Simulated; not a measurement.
The parent structure is AlN in the rock salt structure (space group Fm-3m, No. 225; a = 4.071 Å; a model cell, its experimental status unchecked).

(Cell as relaxed with PBE.)

Levels (PAW): PBE (420 eV, no spin-orbit coupling); PBEsol (420 eV, scalar-relativistic without spin-orbit coupling).

Each level relaxes its own structure.

```json
[
 {"base": "volume per atom", "PBE": "8.43 Å³", "PBEsol": "8.27 Å³"},
 {"base": "lattice parameter a", "PBE": "4.071 Å", "PBEsol": "4.045 Å"},
 {"base": "band gap", "PBE": "4.44 eV", "PBEsol": "4.55 eV"}
]
```

One thing is altered: holes 1.0×10^22 cm⁻³, on a uniform background at fixed cell.

```tsv
quantity	PBE	PBEsol
shift of the gap caused by the change	+0.27 eV	+0.27 eV
gap between the host's bands	4.71 eV	4.82 eV
```

PBE's gap between the host's bands lies 0.11 eV below PBEsol's; the two agree on the shift of the gap caused by the change. Neither level is exact; PBEsol is the comparison here, not a measurement.

Charged cell with a jellium background: band edges are those of the host's band count, energies are not comparable with the neutral cell, and many-body gap narrowing is missing. Stability against distortions was not tested. The base started in P3_121 and relaxed to Fm-3m at this level. This is not the structure that AlN has at room temperature and ambient pressure.
